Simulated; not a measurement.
Consider the following.

```xyz
8
Lattice="3.9186 0.0000 0.0000 0.0000 3.9264 5.5609 0.0000 -3.9264 5.5609" Properties=species:S:1:pos:R:3 pbc="T T T"
P      1.9593    -2.0427     4.1140
P      0.0000     0.0000     1.3904
P      0.0000     0.0000     7.0734
P      1.9593     2.0427     4.1140
Ga     0.0000     1.9613     2.7813
In     1.9593     0.0000     5.5532
Ga     1.9593     0.0000    11.1188
Ga     0.0000    -1.9613     2.7813
```

No spin polarisation.

All numbers come from plane-wave PAW DFT at the PBEsol level (unnamed code 420 eV), no spin-orbit coupling. k-mesh 9×5×5 (Γ-centred); smearing 0.05 eV (Fermi–Dirac).

Problem. Predict the band gap, valence-band top at Γ and hole mass.

Solution. The band gap is 1.02 eV. The valence-band top at Γ (three highest levels, from the VBM) is 0.00, -0.10, -0.12 eV. The hole mass comes out as 0.077 mₑ along x, 2.5 mₑ along y, 0.41 mₑ along z (Cartesian axes, at Γ).

Each cell is one ordered arrangement of few atoms, which overstates ordering effects compared with a random alloy. Masses are band curvatures over ±0.01 Å⁻¹ around the edge. Stability against distortions was not tested. The cell was made from GaP by this change: x(In) = 0.25, 8 atoms, Amm2.
